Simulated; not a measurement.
Subject: the energy of one form of AlOF over another. The value is E(A) − E(B), in meV per atom.

A: AlOF (Amm2), 12 atoms in the cell; this is a hypothetical rutile-type cell with O and F in an ordered arrangement, not matched to a measured structure, k-point mesh 8×8×6 on the run's own vectors.
```yaml
crystal:
  lattice:
    - [0.00000, 3.08584, 3.15198]
    - [0.00000, -3.08584, 3.15198]
    - [5.90478, 0.00000, 0.00000]
  atoms:
    - { symbol: Al, position: [0.48034, 0.48034, 0.00000] }
    - { symbol: Al, position: [0.01746, 0.01746, 0.72473] }
    - { symbol: F, position: [0.70674, 0.70674, 0.77918] }
    - { symbol: O, position: [0.30389, 0.30389, 0.76268] }
    - { symbol: F, position: [0.81049, 0.19597, 0.00000] }
    - { symbol: F, position: [0.19597, 0.81049, 0.00000] }
    - { symbol: Al, position: [0.45295, 0.45295, 0.50000] }
    - { symbol: Al, position: [0.01746, 0.01746, 0.27527] }
    - { symbol: F, position: [0.70674, 0.70674, 0.22082] }
    - { symbol: O, position: [0.30389, 0.30389, 0.23732] }
    - { symbol: O, position: [0.79760, 0.20646, 0.50000] }
    - { symbol: O, position: [0.20646, 0.79760, 0.50000] }
```

B: AlOF (P1), 9 atoms in the cell; this is a structure built by hand that this text hasn't matched to a measured one, k-point mesh 8×8×6 on the run's own vectors.
```xyz
9
Lattice="5.2088 0.0103 -0.0448 2.6094 4.8293 0.0335 -0.0458 0.0766 5.7561" Properties=species:S:1:pos:R:3 pbc="T T T"
Al     6.5156     2.2957     1.1760
Al     3.7249     2.5771     4.6490
Al     5.3960     4.8661     2.7577
O      1.8392     0.6995     1.4457
F      2.3738     3.0368     5.6813
O      3.5527     1.2230     3.7079
F      5.0480     2.2928     0.0975
F      4.1422     4.1047     3.9450
O      6.2927     3.4471     2.3861
```

Computed with an electronic-structure code (plane waves, PAW), the program's default PAW set, cutoff 420 eV, 500 eV for r2SCAN. The structures are at rest with PBE; other levels are single points on them. HSE06 runs on coarser k-point meshes, mended by the PBE difference between the two meshes. Neutral cells; Fermi-Dirac smearing of at most 0.05 eV in the solids, energies taken to zero width. The lattices are those relaxed with PBE, so at other levels the solids can be strained, which adds to the spread. A dispersion term (D3(BJ), or D4 for r2SCAN) was computed beside these levels and is taken off wherever the name lacks it. No zero-point or thermal terms. No structure search was made; lower ones may exist. No phonons were computed, so neither form is shown to be dynamically stable.

Q: Give the value at the level HSE06.

A: -152 meV/atom for A less B, so AlOF (Amm2) (A) lies lower.

Q: What do the other levels give, and how wide is the spread?

A: 
| Method | value (meV/atom) | less HSE06 |
|---|---|---|
| r2SCAN | -207 | -55 |

The levels shown span 55 meV/atom, from r2SCAN (-207) to HSE06 (-152).

The program is a first-principles code.
